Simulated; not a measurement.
H on the 1x1 (110) surface of bcc W, one in a 1x1 cell, energies for each (7.2 Å²). Energies are against ½ H2(g), without zero-point or thermal terms; each row is named by its start.

Method: PBE (plane waves to 420 eV, PAW).

Task: Which site binds most strongly?
A. top W
B. bridge W-W (span 2.8 Å)
C. hollow W-W-W
D. bridge W-W (span 3.2 Å)

Result: C, hollow W-W-W. Adsorption energies: hollow W-W-W -0.73 eV; bridge W-W (span 2.8 Å) -0.68 eV; bridge W-W (span 3.2 Å) -0.38 eV; top W 0.15 eV.
